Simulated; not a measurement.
# Mg2Sn under a change: Mg → V

Start from Mg2Sn (space group Fm-3m, No. 225; a = 6.746 Å).

Modification: V takes the place of Mg on all its sites, then cell and atoms are relaxed.

Level of theory: PBEsol (PAW; 420 eV plane waves; no SOC). Settings: 13×13×13 k-points, 0.05 eV Fermi–Dirac smearing, for the changed cell.

```json
[
 {"quantity": "volume per atom", "base": "25.58 Å³", "changed": "18.74 Å³", "shift": "-6.846 Å³"},
 {"quantity": "density", "base": "3.62 g/cm³", "changed": "6.52 g/cm³", "shift": "+2.90 g/cm³"},
 {"quantity": "lattice parameter a", "base": "6.746 Å", "changed": "6.081 Å", "shift": "-0.665 Å"},
 {"quantity": "space group", "base": "Fm-3m (No. 225)", "changed": "Fm-3m (No. 225)", "shift": "–"},
 {"quantity": "band gap", "base": "zero", "changed": "zero", "shift": "–"}
]
```

No phonon test of stability was made. As relaxed here, V2Sn is a hypothetical phase, not in the database extracts checked. Seeded moments were not kept for Mg → V. The final runs are not spin-polarised.
